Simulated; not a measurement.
A set of cells, compared by their work function (top / bottom face where they differ).

Cell A: a slab of Zr (hcp, P6₃/mmc) cut along (0001), 37 atoms, hexagonal cell of 9.69 Å (81.3 Å²), symmetry P3m1 within 0.02 Å, 8.7 Å thick under 16 Å of vacuum, in-plane vectors held at the crystal's; planes from bottom to top: Zr9 × 4 | O; added, foreign or displaced atoms, above the top plane: O bound to 3 Zr at 2.08 Å; spin state with PBE: run without spin, k-point mesh 5×5×1.
```yaml
crystal:
  lattice:
    - [9.69183, 0.00000, 0.00000]
    - [4.84591, 8.39337, 0.00000]
    - [0.00000, 0.00000, 25.05365]
  atoms:
    - { symbol: Zr, position: [0.88509, 0.22412, 0.32314] }
    - { symbol: Zr, position: [0.22412, 0.22412, 0.32314] }
    - { symbol: Zr, position: [0.55485, 0.22364, 0.32389] }
    - { symbol: Zr, position: [0.88824, 0.55685, 0.32204] }
    - { symbol: Zr, position: [0.22364, 0.55485, 0.32389] }
    - { symbol: Zr, position: [0.55485, 0.55485, 0.32389] }
    - { symbol: Zr, position: [0.88824, 0.88824, 0.32204] }
    - { symbol: Zr, position: [0.22412, 0.88509, 0.32314] }
    - { symbol: Zr, position: [0.55685, 0.88824, 0.32204] }
    - { symbol: Zr, position: [0.99979, 0.99979, 0.41881] }
    - { symbol: Zr, position: [0.33376, 0.99979, 0.41881] }
    - { symbol: Zr, position: [0.66640, 0.00054, 0.41985] }
    - { symbol: Zr, position: [0.99979, 0.33376, 0.41881] }
    - { symbol: Zr, position: [0.33363, 0.33363, 0.42259] }
    - { symbol: Zr, position: [0.66607, 0.33363, 0.42259] }
    - { symbol: Zr, position: [0.00054, 0.66640, 0.41985] }
    - { symbol: Zr, position: [0.33363, 0.66607, 0.42259] }
    - { symbol: Zr, position: [0.66640, 0.66640, 0.41985] }
    - { symbol: Zr, position: [0.88876, 0.22229, 0.52793] }
    - { symbol: Zr, position: [0.22229, 0.22229, 0.52793] }
    - { symbol: Zr, position: [0.55407, 0.22520, 0.52976] }
    - { symbol: Zr, position: [0.88944, 0.55445, 0.52527] }
    - { symbol: Zr, position: [0.22520, 0.55407, 0.52976] }
    - { symbol: Zr, position: [0.55407, 0.55407, 0.52976] }
    - { symbol: Zr, position: [0.88944, 0.88944, 0.52527] }
    - { symbol: Zr, position: [0.22229, 0.88876, 0.52793] }
    - { symbol: Zr, position: [0.55445, 0.88944, 0.52527] }
    - { symbol: Zr, position: [0.99727, 0.99727, 0.62400] }
    - { symbol: Zr, position: [0.33880, 0.99727, 0.62400] }
    - { symbol: Zr, position: [0.66931, 0.99471, 0.62336] }
    - { symbol: Zr, position: [0.99727, 0.33880, 0.62400] }
    - { symbol: Zr, position: [0.33443, 0.33443, 0.63071] }
    - { symbol: Zr, position: [0.66447, 0.33443, 0.63071] }
    - { symbol: Zr, position: [0.99471, 0.66931, 0.62336] }
    - { symbol: Zr, position: [0.33443, 0.66447, 0.63071] }
    - { symbol: Zr, position: [0.66931, 0.66931, 0.62336] }
    - { symbol: O, position: [0.44444, 0.44444, 0.66898] }
```

Cell B: a slab of Zr (hcp, P6₃/mmc) cut along (0001), 37 atoms, hexagonal cell of 9.69 Å (81.3 Å²), symmetry P3m1 within 0.02 Å, 7.6 Å thick under 16 Å of vacuum, in-plane vectors held at the crystal's; planes from bottom to top: Zr9 × 3 | O | Zr9; added, foreign or displaced atoms, within the planes: O bound to 6 Zr at 2.24 Å; spin state with PBE: run without spin, k-point mesh 5×5×1.
```
Zr36O
1.0
    9.69183     0.00000     0.00000
    4.84591     8.39337     0.00000
    0.00000     0.00000    23.74852
Zr O
36 1
Direct
  0.88912   0.22234   0.34098
  0.22232   0.22232   0.34103
  0.55447   0.22482   0.34045
  0.89013   0.55349   0.34013
  0.22482   0.55447   0.34045
  0.55448   0.55448   0.34045
  0.89014   0.89014   0.34013
  0.22234   0.88912   0.34098
  0.55349   0.89013   0.34013
  0.00040   0.00040   0.44392
  0.33301   0.00035   0.44394
  0.66693   0.99990   0.44186
  0.00035   0.33301   0.44394
  0.33298   0.33298   0.44411
  0.66784   0.33296   0.44409
  0.99990   0.66693   0.44186
  0.33296   0.66784   0.44409
  0.66694   0.66694   0.44187
  0.89019   0.22178   0.55738
  0.22179   0.22179   0.55741
  0.55535   0.22308   0.55517
  0.89021   0.55332   0.55611
  0.22308   0.55535   0.55517
  0.55535   0.55535   0.55516
  0.89021   0.89021   0.55608
  0.22178   0.89019   0.55738
  0.55332   0.89021   0.55611
  0.00128   0.00128   0.66122
  0.33125   0.00127   0.66125
  0.66634   0.00113   0.65804
  0.00127   0.33125   0.66125
  0.33418   0.33418   0.66095
  0.66549   0.33421   0.66093
  0.00113   0.66634   0.65804
  0.33421   0.66549   0.66093
  0.66635   0.66635   0.65805
  0.44460   0.44460   0.60783
```

All numbers come from an electronic-structure code, plane waves with PAW, the program's default PAW set, cutoff 420 eV, 500 eV for r2SCAN. The structures are at rest with PBE, within the held lattices; other levels are single points on them. Neutral cells; Fermi-Dirac smearing of at most 0.10 eV in the solids, energies taken to zero width. The lattices are those relaxed with PBE, so at other levels the solids can be strained, which adds to the spread. Larger cells are relaxed from a start prepared with the learned potential CHGNet, on a coarser mesh till forces fall under 0.03 eV/Å, which some starts already meet. Cells are local rest points, mostly with their start's symmetry. No correction for cell size. The runs are scalar-relativistic, without spin-orbit coupling. A dispersion term ran beside these levels; it doesn't touch the electrons. Vacuum level less Fermi level; the slabs are metallic.

Q: Predict the work function (top / bottom face where they differ) (eV) of each cell with r2SCAN.

A: 
```tsv
system	r2SCAN
A	4.13 / 4.24
B	4.27 / 4.24
```

With r2SCAN the top face's value of B exceeds that of A by 0.14 eV.

Q: And at the other levels?

A: 
```
system          PBE
------  -----------
A       4.06 / 4.16
B       4.19 / 4.16
```

With PBE the top face's value of B exceeds that of A by 0.13 eV.
